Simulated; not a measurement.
Consider ZrSe2 in the CdI2 type structure (space group P-3m1, No. 164; a = 3.662 Å, c = 5.842 Å; layered, stacked along the Cartesian z axis).

The other end (x = 1) is ZrO₂ in the CdI2 type structure (space group P-3m1, No. 164; a hypothetical phase, not in the database extracts checked; layered, stacked along the Cartesian z axis): 13.51 Å³/atom, gap 3.92 eV; this end may not be an ambient phase.

Level of theory: Kohn–Sham DFT with the PBEsol-D3(BJ) functional, run with PAW and 420 eV plane waves, no spin-orbit coupling.

Before the change:

The shortest interatomic distance comes out as 2.655 Å.

The change: O replaces 25.0 % of the Se, ordered in a cell of 6 atoms (starting symmetry Pm) and fully relaxed.

Starting cell:

```xyz
6
Lattice="-3.5347 0.0000 0.0000 0.0000 0.0000 -5.6387 0.0000 -6.1223 0.0000" Properties=species:S:1:pos:R:3 pbc="T T T"
Zr     0.0000     0.0000     0.0000
Zr    -1.7673    -3.0611     0.0000
Se     0.0000    -4.0815    -4.0879
Se    -1.7673    -1.0204    -4.0879
O     -1.7673    -5.1019    -1.5508
Se     0.0000    -2.0408    -1.5508
```

**Question.** What happens to the mixing energy and shortest interatomic distance?

**Answer.** The mixing energy amounts to +0.05 eV/atom (to 0.01 eV only: unlike meshes or grids) (against an end that may be hypothetical); the shortest interatomic distance shrinks by 0.560 Å, from 2.655 Å to 2.095 Å.

Each cell is one ordered arrangement of few atoms, which overstates ordering effects compared with a random alloy. Whether these cells are dynamically stable was not tested. The final runs are not spin-polarised. A zero or small gap of Zr2Se3O and ZrSe2 can be the functional's error rather than a property of the material.
